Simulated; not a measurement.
A periodic model of amorphous Ga5Sb45:

```
CELL_PARAMETERS angstrom
     11.09382    -0.74982    -0.73528
     -0.74982    11.29809    -0.79902
     -0.73528    -0.79902    11.02688
ATOMIC_POSITIONS crystal
  Ga 0.83826 0.62231 0.37410
  Ga 0.26624 0.19418 0.71413
  Ga 0.49248 0.30716 0.25797
  Ga 0.30531 0.14440 0.15757
  Ga 0.83544 0.64208 0.14089
  Sb 0.86215 0.79785 0.92445
  Sb 0.31946 0.72274 0.23899
  Sb 0.20236 0.44149 0.28282
  Sb 0.21347 0.26117 0.96652
  Sb 0.34004 0.52955 0.01780
  Sb 0.55941 0.54483 0.21214
  Sb 0.75943 0.89727 0.61183
  Sb 0.21005 0.79732 0.47489
  Sb 0.97942 0.71782 0.70915
  Sb 0.39266 0.92114 0.08453
  Sb 0.21171 0.50431 0.69866
  Sb 0.35495 0.98940 0.81739
  Sb 0.69172 0.55926 0.83335
  Sb 0.82839 0.11944 0.45902
  Sb 0.73902 0.36128 0.57309
  Sb 0.94082 0.21346 0.24996
  Sb 0.71363 0.62957 0.57112
  Sb 0.92529 0.87539 0.40582
  Sb 0.44996 0.07533 0.59446
  Sb 0.01651 0.40680 0.02622
  Sb 0.75852 0.37626 0.30477
  Sb 0.65525 0.92685 0.84292
  Sb 0.56766 0.08643 0.31935
  Sb 0.95370 0.45373 0.76992
  Sb 0.07053 0.70680 0.10729
  Sb 0.09958 0.99864 0.94373
  Sb 0.65530 0.22025 0.77383
  Sb 0.09768 0.95821 0.65114
  Sb 0.01002 0.96051 0.18535
  Sb 0.17364 0.27443 0.46505
  Sb 0.24278 0.04881 0.35784
  Sb 0.52518 0.71990 0.94732
  Sb 0.06599 0.56316 0.46441
  Sb 0.88190 0.14396 0.90146
  Sb 0.70058 0.06783 0.10770
  Sb 0.45249 0.58384 0.45005
  Sb 0.38803 0.72987 0.68294
  Sb 0.20358 0.72810 0.89323
  Sb 0.50163 0.21286 0.98946
  Sb 0.45525 0.33717 0.51312
  Sb 0.44683 0.39710 0.78890
  Sb 0.73055 0.41404 0.03632
  Sb 0.53615 0.87087 0.43246
  Sb 0.67752 0.80273 0.19961
  Sb 0.01047 0.20808 0.69053
```

Calculation: PBE-D3(BJ), scalar-relativistic without spin-orbit coupling (plane waves to 420 eV, PAW). Neutral PBE cell, which sets pressure and energy: sampling: a 2×2×2 Γ-centred mesh; Fermi-Dirac width 0.05 eV; no spin polarisation.

The cell was made by melting and quenching with the CHGNet potential and then relaxed with DFT. The hot cell started wider than the set density and was brought back towards it in steps. It is the lowest in DFT energy of 3 quenches. It is a model cell: composition and starting density were chosen by hand, and all elements were melted together. The geometry includes D3(BJ) dispersion. Its density started from a set value of 6.35 and ended at 7.11 g/cm³. The simulated quench (nominally 53 K/ps over its main leg) is rapid and tends to freeze in more defects than a deposited or slowly cooled glass has. A cell of this size samples the disorder only roughly. Volume and shape were free in the relaxation, which ran on one k-point at (1/4, 1/4, 1/4), so the pressure on the denser mesh is what the change of mesh leaves, not an applied one.

### Question
Give the pressure and the spacing of the highest filled and lowest empty levels.

### Answer

```yaml
Pressure on a 2×2×2 Γ-centred mesh: 0.87 GPa
Largest force and stress component on that mesh (the relaxation ran on one k-point at (1/4, 1/4, 1/4)): 0.44 eV/Å and 1.4 GPa
Gap on a 2×2×2 Γ-centred mesh (PBE): none (the highest filled and lowest empty bands overlap by 0.09 eV)
```

The levels at the Fermi energy are partly filled. A closed spacing in one fast-quenched cell at PBE doesn't show the material to be a metal.

Neighbours within Ga-Ga 2.93 Å, Ga-Sb 3.13 Å, Sb-Sb 3.38 Å count as bonded.
